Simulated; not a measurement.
Consider a 16-atom cell of Zn(S,Se) started in the zinc blende structure, site fractions S 0.625, Se 0.375, short-range order -0.24 in the first shell of the mixed sites (0 is random, a negative value favours unlike neighbours), space group I-4m2 at the end, an ordered arrangement that its symmetry holds. Its start:

```xyz
16
Lattice="0.0000 5.5595 5.5595 5.5589 0.0000 5.5595 5.5589 5.5595 0.0000" Properties=species:S:1:pos:R:3 pbc="T T T"
Zn    -0.0798     0.0006     0.0006
Zn     2.8592     2.7791     0.0006
Zn     2.8592     0.0006     2.7791
Zn     5.5225     2.7429     2.7429
Zn    -0.0798     2.7791     2.7791
Zn     2.8158     5.5963     2.7429
Zn     2.8158     2.7429     5.5963
Zn     5.5225     5.5963     5.5963
Se     1.3897     1.3899     1.3899
S      4.1692     4.1696     1.3953
S      4.1692     1.3953     4.1696
Se     6.9370     4.1696     4.1696
Se     1.4014     4.1696     4.1696
S      4.1692     6.9440     4.1696
S      4.1692     4.1696     6.9440
S      6.9487     6.9494     6.9494
```

The mixing enthalpy is taken against the end members in the zinc blende type, relaxed in the same cell and mesh.

Levels used, each named beside its values: PBE (plane waves to 420 eV, PAW); HSE06 (plane waves to 420 eV, PAW). Geometries and values that name no level are of the first. Spin–orbit coupling is left out; PBE gaps are too small against experiment. Its k-point mesh 4×4×4, Fermi–Dirac width 0.01 eV. HSE06 ran on meshes of its own (3×3×3); its edges and gaps are taken over the mesh and over extra points off it, mostly where PBE has its edges.

```tsv
end member	weight	volume per atom (Å³)	PBE gap (eV)
ZnS	0.625	20.19	2.01
ZnSe	0.375	23.56	1.15
```

Problem. Predict the alloy's volume, bond lengths, mixing enthalpy and gap.

Solution. 
```
Property                                                                                                Value
----------------------------------------------------------  -------------------------------------------------
volume per atom                                                                                      21.41 Å³
S–Zn bonds                                                       2.376 Å on average, from 2.364 to 2.384 (20)
Se–Zn bonds                                                      2.455 Å on average, from 2.452 to 2.462 (12)
mixing enthalpy per site of the mixed sublattice                                                       21 meV
departure of the mean lattice parameter from Vegard's line  under 0.15 %, inside the noise of the relaxations
PBE gap over the mesh and listed points off it                                                        1.56 eV
HSE06 gap (3×3×3 mesh)                                                                                2.70 eV
gap bowing from this cell (PBE)                                                                        0.5 eV
gap bowing from this cell (HSE06)                                                                      0.7 eV
```
